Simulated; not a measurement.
Cell of (GaAs)7/(InP)7 zinc blende (110) superlattice on GaAs (the substrate's cell is 0.1 % off cubic on its mesh, so the two in-plane strains differ), with its geometry taken from a PBE run:

```xyz
28
Lattice="4.0642 0.0000 0.0000 0.0000 5.7418 0.0000 0.0000 0.0000 29.3456" Properties=species:S:1:pos:R:3 pbc="T T T"
Ga     0.0000    -0.0734    -0.0094
As     2.0321     1.3396     0.0476
Ga     2.0321     2.7882     2.0544
As     0.0000     4.2188     2.0215
Ga     0.0000    -0.0866     4.0600
As     2.0321     1.3481     4.0749
Ga     2.0321     2.7859     6.0990
As     0.0000     4.2210     6.0990
Ga     0.0000    -0.0866     8.1380
As     2.0321     1.3481     8.1232
Ga     2.0321     2.7882    10.1437
As     0.0000     4.2188    10.1765
Ga     0.0000    -0.0734    12.2075
As     2.0321     1.3396    12.1504
In     2.0321     2.9071    14.2868
P      0.0000     4.4274    14.2397
In     0.0000     0.0512    16.4218
P      2.0321     1.5572    16.4565
In     2.0321     2.9271    18.6145
P      0.0000     4.4316    18.5987
In     0.0000     0.0530    20.7718
P      2.0321     1.5562    20.7718
In     2.0321     2.9271    22.9292
P      0.0000     4.4316    22.9450
In     0.0000     0.0512    25.1219
P      2.0321     1.5572    25.0872
In     2.0321     2.9071    27.2569
P      0.0000     4.4274    27.3040
```

These are PBE with spin-orbit coupling (plane waves to 420 eV, PAW) values and carry that method's errors.  Its k-point mesh 8×6×1, Fermi–Dirac width 0.01 eV.

Q: Give the plane-averaged electrostatic potential energy of an electron along the normal (the smooth PAW potential), about its mean over the cell.

A: 
| z (Å) | V (eV) |
|---|---|
| 0.000 | 0.28 |
| 0.440 | 0.52 |
| 1.027 | 3.07 |
| 1.467 | 0.93 |
| 1.907 | 0.32 |
| 2.494 | 0.45 |
| 2.935 | 2.86 |
| 3.521 | 0.76 |
| 3.962 | 0.27 |
| 4.402 | 0.32 |
| 4.989 | 2.97 |
| 5.429 | 1.45 |
| 5.869 | 0.27 |
| 6.456 | 0.33 |
| 6.896 | 2.29 |
| 7.483 | 1.31 |
| 7.923 | 0.28 |
| 8.364 | 0.24 |
| 8.950 | 2.42 |
| 9.391 | 2.09 |
| 9.831 | 0.25 |
| 10.418 | 0.33 |
| 10.858 | 1.62 |
| 11.445 | 1.87 |
| 11.885 | 0.38 |
| 12.325 | 0.20 |
| 12.912 | 1.83 |
| 13.352 | 2.88 |
| 13.792 | -2.11 |
| 14.379 | -5.24 |
| 14.820 | -0.93 |
| 15.406 | 3.32 |
| 15.847 | -0.46 |
| 16.287 | -5.11 |
| 16.874 | -2.59 |
| 17.314 | 2.73 |
| 17.754 | 2.56 |
| 18.341 | -4.36 |
| 18.781 | -4.98 |
| 19.368 | 1.65 |
| 19.808 | 3.16 |
| 20.248 | -1.40 |
| 20.835 | -5.44 |
| 21.276 | -1.66 |
| 21.716 | 3.08 |
| 22.303 | 0.13 |
| 22.743 | -4.86 |
| 23.330 | -3.06 |
| 23.770 | 2.40 |
| 24.210 | 2.87 |
| 24.797 | -4.03 |
| 25.237 | -5.21 |
| 25.677 | -0.72 |
| 26.264 | 3.28 |
| 26.705 | -0.67 |
| 27.291 | -5.48 |
| 27.732 | -2.37 |
| 28.172 | 2.77 |
| 28.759 | 1.00 |
| 29.199 | 0.19 |
